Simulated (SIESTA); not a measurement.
A user runs SIESTA on HfC (P1, 2 atoms in the cell) and asks whether the run is sound. The aim is a self-consistent single point with DFT, GGA revPBE, numerical atomic orbitals DZP, PseudoDojo PBE standard norm-conserving potentials (rewritten from UPF to PSML).

Cell that was meant: a = 3.2769 Å, b = 3.2769 Å, c = 3.2769 Å, α = 60.00°, β = 60.00°, γ = 60.00°.

Part of the input:

```
XC.authors                   revPBE
PAO.BasisSize                DZP
PAO.EnergyShift              0.01 Ry
PAO.SplitNorm                0.001
PAO.SplitTailNorm            false
MeshCutoff                   300 Ry
%block kgrid.MonkhorstPack
   10   0   0  0.0
```

The program printed (abridged):

```
reinit: Reading from file input.fdf

reinit: System Name: HfC
reinit: System Label: hfc

   [... lines left out ...]
        2.317140    0.000000    2.317140
        2.317140    2.317140    0.000000

outcell: Cell vector modules (Ang)   :    3.276931    3.276931    3.276931
outcell: Cell angles (23,13,12) (deg):     60.0000     60.0000     60.0000
outcell: Cell volume (Ang**3)        :     24.8821
new_DM -- step:     1
Initializing Density Matrix...

Attempting to read DM from file... Failed...
DM filled with atomic data:

InitMesh: MESH = 30 x 30 x 30 = 27000
InitMesh: Mesh cutoff (required, used) =   300.000   347.457 Ry

stepf: Fermi-Dirac step function
        iscf     Eharris(eV)        E_KS(eV)     FreeEng(eV)     dDmax    Ef(eV) dHmax(eV)
   scf:    1    -1681.305186    -1695.526738    -1695.530054 12.210599 -5.558483  7.597433
   scf:    2    -1702.845831    -1700.285360    -1700.294395  2.508477 -4.518035  2.756001
   scf:    3    -1700.586720    -1700.510108    -1700.520791  0.578707 -4.388065  0.980156
   scf:    4    -1700.538739    -1700.525935    -1700.536499  0.719612 -4.533417  0.144769
   scf:    5    -1700.526454    -1700.526271    -1700.536857  0.081236 -4.545122  0.002168
   [... 11 lines left out ...]
   scf:   17    -1700.526283    -1700.526283    -1700.536861  0.000186 -4.545410  0.000064
   scf:   18    -1700.526283    -1700.526283    -1700.536861  0.000139 -4.545411  0.000048
   scf:   19    -1700.526283    -1700.526283    -1700.536861  0.000104 -4.545411  0.000036
   scf:   20    -1700.526283    -1700.526283    -1700.536861  0.000078 -4.545412  0.000027
SCF Convergence by DM+H criterion
max |DM_out - DM_in|         :     0.0000779992
max |H_out - H_in|      (eV) :     0.0000271382
SCF cycle converged after 20 iterations

Using DM_out to compute the final energy and forces

siesta: E_KS(eV) =            -1700.5263

siesta: E_KS - E_eggbox =     -1700.5263

siesta: Atomic forces (eV/Ang):
     1    0.362944   -0.016712   -0.038582
     2   -0.364507    0.014765    0.040377
   Tot   -0.001563   -0.001947    0.001795
   Max    0.364507
   Res    0.211428    sqrt( Sum f_i^2 / 3N )
   Max    0.364507    constrained

Stress tensor Voigt[x,y,z,yz,xz,xy] (kbar):      -56.88      -46.84      -47.01       -0.14       -0.31       -0.21
(Free)E + p*V (eV/cell)    -1699.7566
Target enthalpy (eV/cell)    -1700.5369

   [... lines left out ...]
siesta: FreeEng =     -1700.536861
   [... lines left out ...]
siesta:    -0.000130   -0.029232   -0.000087
siesta:    -0.000196   -0.000087   -0.029344

siesta: Cell volume =         24.882088 Ang**3

siesta: Pressure (static):
siesta:                Solid            Molecule  Units
siesta:           0.00034155          0.00044816  Ry/Bohr**3
siesta:           0.03135937          0.04114847  eV/Ang**3
siesta:          50.24324535         65.92712071  kBar
```

Problem. Is anything amiss in this input, and did it matter?

Solution. The run is not sound. The fault is a split norm that is too small. The split norm sets how far the second zeta differs from the first. At so small a value the two orbitals are nearly alike, so the second adds little freedom to the basis. To fix it, use the usual split norm. The run converged in 20 iterations without an error; against the sound input the free energy rises by 29.1 meV/atom, the pressure goes from 4.90 to 5.02 GPa and the largest force hardly changes (0.369 to 0.367 eV/Å). The full log also holds: “* WARNING: effective split_norm is quite small. Orbitals will be very similar.”.

An input that runs soundly differs in these lines (not the only fix; some lines may just follow from the change or write a value another way):
```diff
-PAO.SplitNorm                0.001
-PAO.SplitTailNorm            false
```

With that input, the run converged in 11 iterations: free energy E − TS -1700.5950 eV; Fermi level (on the code's own zero) -4.55 eV; pressure 4.90 GPa; largest force (vector length) 0.369 eV/Å (DFT, GGA revPBE, numerical atomic orbitals DZP, PseudoDojo PBE standard norm-conserving potentials (rewritten from UPF to PSML)).

On the sound input: the starting cell comes from a database of computed structures (which also holds hypothetical and non-ambient phases and stackings), without a prior relaxation at this level. Its atoms were displaced at random from the sites of space group no. 225. Values carry the incompleteness of an atom-centred basis. With a pressure of about 5 GPa the cell is away from its equilibrium volume at this level.
